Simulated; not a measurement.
The reference is Mg2FeH6 (space group Fm-3m, No. 225; a = 6.344 Å).

Calculations: PBEsol, PAW, 420 eV (no SOC).

Before the change:

* **Electron mass**: 0.64, 0.64, 2.9 mₑ
* **Pressure**: 0.01 GPa

Now apply this change: every lattice vector is stretched by 0.31 %; the atoms relax in the strained cell.

Q: What happens to the electron mass, largest internal atomic displacement and pressure?

A: The electron mass (principal values) goes from 0.64, 0.64, 2.9 mₑ to 0.63, 0.63, 2.8 mₑ; the largest internal atomic displacement amounts to 0.003 Å; the pressure decreases by 0.77 GPa (0.01 GPa → -0.76 GPa).

Masses are band curvatures over ±0.01 Å⁻¹ around the edge. Relaxations can't break the symmetry they start with, and stability was not tested. Starting moments died away in a run here; a magnetic solution may still exist. No spin polarisation for Mg2FeH6.
